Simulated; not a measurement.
A structure of GaN 6H (hcchcc) (a stacking that need not occur in nature) off equilibrium:

```yaml
crystal:
  lattice:
    - [3.21627, 0.00000, 0.00000]
    - [-1.60813, 2.78537, 0.00000]
    - [0.00000, 0.00000, 15.75644]
  atoms:
    - { symbol: Ga, position: [0.00000, 0.00000, 0.00000] }
    - { symbol: N, position: [0.00000, 0.00000, 0.12500] }
    - { symbol: Ga, position: [0.66667, 0.33333, 0.16667] }
    - { symbol: N, position: [0.66667, 0.33333, 0.29167] }
    - { symbol: Ga, position: [0.33333, 0.66667, 0.33333] }
    - { symbol: N, position: [0.33333, 0.66667, 0.45833] }
    - { symbol: Ga, position: [0.00000, 0.00000, 0.50000] }
    - { symbol: N, position: [0.00000, 0.00000, 0.62500] }
    - { symbol: Ga, position: [0.33333, 0.66667, 0.66667] }
    - { symbol: N, position: [0.33333, 0.66667, 0.79167] }
    - { symbol: Ga, position: [0.66667, 0.33333, 0.83333] }
    - { symbol: N, position: [0.66667, 0.33333, 0.95833] }
```

All values below come from PBE (plane waves to 420 eV, PAW). Scalar-relativistic, without spin–orbit coupling. Its k-point mesh 9×9×2, Fermi–Dirac width 0.01 eV.

Q: What forces act on the atoms (eV/Å, in the order given), and what is the pressure?

A: 
```csv
atom,Fx,Fy,Fz
Ga1,0.000,0.000,0.014
N2,0.000,0.000,0.038
Ga3,0.000,0.000,-0.062
N4,0.000,0.000,0.029
Ga5,0.000,0.000,-0.029
N6,0.000,0.000,0.010
Ga7,0.000,0.000,0.014
N8,0.000,0.000,0.038
Ga9,0.000,0.000,-0.062
N10,0.000,0.000,0.029
Ga11,0.000,0.000,-0.029
N12,0.000,0.000,0.010
```

Pressure: -0.04 GPa.
